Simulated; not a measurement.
The parent structure is a 15-atom supercell of MoSi2 (space group I4/mmm, No. 139) at its relaxed geometry.

```
CELL_PARAMETERS angstrom
     -4.80258     1.60086     3.90929
      4.80258    -1.60086     3.90929
      1.60086     4.80258    -3.90929
ATOMIC_POSITIONS crystal
  Mo 0.00000 0.00000 0.00000
  Mo 0.80000 0.40000 0.20000
  Mo 0.40000 0.20000 0.60000
  Mo 0.60000 0.80000 0.40000
  Mo 0.20000 0.60000 0.80000
  Si 0.33530 0.33530 0.00000
  Si 0.13530 0.73530 0.20000
  Si 0.73530 0.53530 0.60000
  Si 0.93530 0.13530 0.40000
  Si 0.53530 0.93530 0.80000
  Si 0.66470 0.66470 0.00000
  Si 0.46470 0.06470 0.20000
  Si 0.06470 0.86470 0.60000
  Si 0.26470 0.46470 0.40000
  Si 0.86470 0.26470 0.80000
```

Calculations: r2SCAN, PAW, 500 eV (spin-orbit coupling left out).

For the base:

The pressure is 0.0 GPa. The mean distance from the defect site to its nearest host atoms is 2.61 Å.

Modification: a neutral Si on a Mo site (antisite), atoms relaxed at fixed cell.

Tabulated Pauling electronegativity and covalent radius: Mo 2.16, 1.54 Å; Si 1.90, 1.11 Å.

Q: What does the calculation give for the pressure after the change?

A: The pressure goes from zero to 2.3 GPa.

Q: What does the calculation give for the mean distance from the defect site to its nearest host atoms after the change?

A: The mean distance from the defect site to its nearest host atoms grows by 0.03 Å (2.61 Å → 2.63 Å).

Q: How does this affect the largest displacement of a host atom from its site in the perfect cell?

A: The largest displacement of a host atom from its site in the perfect cell comes out as 0.04 Å.

Q: What does the calculation give for the energy gained by relaxation after the change?

A: The energy gained by relaxation is 0.11 eV.

Small neutral supercell, no image correction; dilute-limit values will differ. A case with no gap was solved on a k-mesh chosen for an insulator, so its energy against other cells is good to about 0.01 eV/atom. Relaxations keep the symmetry of their start, so a distortion to a lower symmetry or another phase is not found.
